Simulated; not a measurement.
Defect: Al-vacancy pair (Al on one host Ta site, one Ta site vacant) in epsilon TaN, neutral cell. Computed with PBE, PAW (plane waves to 420 eV).

72-site cell at the relaxed PBE lattice, a 2×2×2 k-point mesh shifted by half a step along c, smearing 0.10 eV, spin-restricted, no finite-size correction. No zero-point or tunnelling terms. Spin-orbit coupling is left out. Forms of the defect that were not tried may lie lower.

Barriers: single points on a 3×3×3 k-point mesh shifted by half a step along c at the bands' geometries.

The step: the Al atom itself jumps into the vacancy (Al-vacancy distance between ideal sites 2.92 Å throughout). Atoms about the jump, Cartesian Å from the middle of the jump, before and after:

| atom | x0 | y0 | z0 | x1 | y1 | z1 |
|---|---|---|---|---|---|---|
| Al1 | 0.00 | 0.00 | -1.79 | 0.00 | 0.00 | 1.79 |
| N2 | 1.92 | 0.00 | -1.41 | 2.09 | 0.00 | -1.44 |
| N3 | 2.09 | 0.00 | 1.44 | 1.92 | 0.00 | 1.41 |
| N4 | -0.96 | -1.66 | -1.41 | -1.04 | -1.81 | -1.44 |
| N5 | -1.04 | -1.81 | 1.44 | -0.96 | -1.66 | 1.41 |
| N6 | -0.96 | 1.66 | -1.41 | -1.04 | 1.81 | -1.44 |
| N7 | -1.04 | 1.81 | 1.44 | -0.96 | 1.66 | 1.41 |
| Ta8 | 2.63 | -1.49 | 0.03 | 2.63 | -1.49 | -0.03 |
| Ta9 | -0.03 | -3.03 | 0.03 | -0.03 | -3.03 | -0.03 |
| Ta10 | 2.63 | 1.49 | 0.03 | 2.63 | 1.49 | -0.03 |
| Ta11 | -2.61 | -1.54 | 0.03 | -2.61 | -1.54 | -0.03 |
| Ta12 | -0.03 | 3.03 | 0.03 | -0.03 | 3.03 | -0.03 |
| Ta13 | -2.61 | 1.54 | 0.03 | -2.61 | 1.54 | -0.03 |
| N14 | 1.58 | -2.73 | -1.45 | 1.58 | -2.73 | -1.45 |
| N15 | 1.58 | -2.73 | 1.45 | 1.58 | -2.73 | 1.45 |
| N16 | 1.58 | 2.73 | -1.45 | 1.58 | 2.73 | -1.45 |
| N17 | 1.58 | 2.73 | 1.45 | 1.58 | 2.73 | 1.45 |
| N18 | -3.15 | 0.00 | -1.45 | -3.15 | 0.00 | -1.45 |
| N19 | -3.15 | 0.00 | 1.45 | -3.15 | 0.00 | 1.45 |

Question: Predict the transition state.

Answer: 
```tsv
atom	x	y	z
Al1	0.04	-0.05	-0.01
N2	1.95	0.00	-1.39
N3	1.95	0.00	1.38
N4	-0.97	-1.68	-1.39
N5	-0.97	-1.68	1.38
N6	-0.98	1.72	-1.41
N7	-0.98	1.72	1.40
Ta8	2.62	-1.50	0.00
Ta9	0.00	-3.01	0.00
Ta10	2.62	1.50	0.00
Ta11	-2.60	-1.51	0.00
Ta12	-0.01	3.02	0.00
Ta13	-2.60	1.53	0.00
N14	1.60	-2.75	-1.47
N15	1.60	-2.75	1.46
N16	1.59	2.76	-1.47
N17	1.59	2.76	1.46
N18	-3.17	0.01	-1.47
N19	-3.17	0.01	1.46
```
It lies 1.97 eV above the start and 1.97 eV above the end. The saddle point's order was not checked, and it lies on a symmetry element of the cell, where a band can be held. Symmetry-equivalent saddle points exist between the same ends.
